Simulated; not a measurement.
SiO2, pressure series

Start from SiO2 in the rutile structure (space group P4_2/mnm, No. 136; a = 4.185 Å, c = 2.669 Å).

Cell and atoms are relaxed at each pressure.

Computed with plane-wave PAW DFT at the r2SCAN level (unnamed code 500 eV), no spin-orbit coupling.

Two rows of this table had their results exchanged by mistake.

```
pressure          volume per atom (Å³)  shortest distance (Å)  band gap
----------------  --------------------  ---------------------  --------
pressure −2 GPa                   6.59                  1.677   7.98 eV
pressure −1 GPa                   7.82                  1.761   6.46 eV
pressure 3 GPa                    7.72                  1.757   6.67 eV
pressure 7 GPa                    7.62                  1.752   6.87 eV
pressure 15 GPa                   7.45                  1.744   7.26 eV
pressure 30 GPa                   7.18                  1.729   7.83 eV
pressure 50 GPa                   6.89                  1.708   7.91 eV
pressure 75 GPa                   7.84                  1.762   6.41 eV
pressure 100 GPa                  6.34                  1.651   8.04 eV
```

Problem. Which two?

Solution. The rows for pressure −2 GPa and pressure 75 GPa: the volume has to fall steadily with pressure, so 7.84 Å³ belongs to pressure −2 GPa and 6.59 Å³ to pressure 75 GPa.

Load acts through the strain it causes; cell and atoms are relaxed under it. Whether these cells are dynamically stable was not tested. No other phases were tried under pressure.
